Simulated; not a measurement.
Relaxation of the outer planes of the (111) surface of rock-salt PbS in its 1x1 cell (cut with top plane S, bottom plane S), relaxed from an ideal cut (the real face may reconstruct), outermost plane spacing 1.73 Å in the ideal cut (one of several cuts of this face), with 1 S a cell over the bulk's ratio, from a spin-polarised start.

Calculation: PBE (plane waves to 420 eV, PAW).

Slab: 9 atoms, Pb4S5, 13.9 Å thick at the start; k 7x7x1, smearing 0.025 eV, dipole-corrected; all atoms relaxed; start symmetry kept, larger cells not searched; spin-polarised from one start with parallel moments (other orders not tried), ending with about 0.6 μB a cell, a value that depends on the mesh; orders that need a larger cell were not tried, no spin-orbit, no U. The slab shows no gap over 0.04 eV on its mesh.

```csv
plane,atoms,bulk spacing to the next (Å),relaxed spacing (Å),change (%),rumpling (Å)
1,S,1.735,…,…,0.00
2,Pb,1.735,2.009,15.8,0.00
```

**Question.** Fill in the missing entries.

**Answer.** 
- 1, relaxed spacing (Å): 1.289
- 1, change (%): -25.7
